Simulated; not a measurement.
Base system: HgS (space group P3_221, No. 154; a = 4.1387 Å, c = 9.4079 Å; made of chains).

Levels (PAW): PBEsol (420 eV, without spin-orbit coupling); r2SCAN (500 eV, without spin-orbit coupling); HSE06 (420 eV, no SOC).

One geometry, relaxed with PBEsol, under each level:

```tsv
level	band gap	lowest conduction level above the VBM at special points	pressure
PBEsol	1.23 eV	Γ 1.23 eV; M 1.59 eV; L 1.87 eV; A 2.15 eV	0.00 GPa
r2SCAN	(withheld)	(withheld)	(withheld)
HSE06	2.10 eV	Γ 2.10 eV; M 2.59 eV; L 2.89 eV	–
```

Q: Give the withheld r2SCAN results.

A: 
- r2SCAN, band gap: 1.57 eV
- r2SCAN, lowest conduction level above the VBM at special points: Γ 1.57 eV; M 1.98 eV; L 2.27 eV; A 2.56 eV
- r2SCAN, pressure: 2.01 GPa

Single points use the geometry relaxed with PBEsol. Their cutoffs differ, which shifts pressures a little. HSE06 gaps are upper bounds (no full band path). With Hg present, leaving out spin-orbit coupling can change the band edges. No phonon test of stability was made. No dispersion term is included in the PBEsol runs.
